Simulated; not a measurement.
```xyz
24
Lattice="4.2692 0.0000 0.0000 0.0000 4.2692 0.0000 0.0000 0.0000 35.0201" Properties=species:S:1:pos:R:3 pbc="T T T"
Na     0.0000     0.0000    -0.0440
Br     2.1346     2.1346    -0.0494
Na     2.1346     2.1346     2.9830
Br     0.0000     0.0000     2.9815
Na     0.0000     0.0000     5.9987
Br     2.1346     2.1346     5.9985
Na     2.1346     2.1346     9.0156
Br     0.0000     0.0000     9.0158
Na     0.0000     0.0000    12.0313
Br     2.1346     2.1346    12.0328
Na     2.1346     2.1346    15.0583
Br     0.0000     0.0000    15.0637
Ag     0.0000     0.0000    17.9424
Br     2.1346     2.1346    18.0039
Ag     2.1346     2.1346    20.8100
Br     0.0000     0.0000    20.7826
Ag     0.0000     0.0000    23.5978
Br     2.1346     2.1346    23.6121
Ag     2.1346     2.1346    26.4366
Br     0.0000     0.0000    26.4224
Ag     0.0000     0.0000    29.2245
Br     2.1346     2.1346    29.2519
Ag     2.1346     2.1346    32.0920
Br     0.0000     0.0000    32.0305
```

Method: PBE (plane waves to 420 eV, PAW). Scalar-relativistic, without spin–orbit coupling; PBE gaps are too small against experiment. Its k-point mesh 6×6×1, Fermi–Dirac width 0.01 eV.

Question: This cell holds two materials in layers. Name them, and give its gap and band alignment.

Answer: A (001) superlattice of 6 layers of NaBr and 6 of AgBr (both in the rock salt type), in-plane lattice that of NaBr; the cell holds Na6Br12Ag6. Offsets are the edge of AgBr less that of NaBr.
| Item | Result |
|---|---|
| strain of bulk AgBr held on this lattice, in plane and along the normal | +3.38 %, then -3.47 % |
| PBE gap of the superlattice over the mesh and listed points off it | 1.05 eV |
| valence offset, AgBr less NaBr (PBE) | +2.00 eV |
| conduction offset, AgBr less NaBr (PBE) | -1.51 eV |
| alignment (PBE) | type I (straddling) |
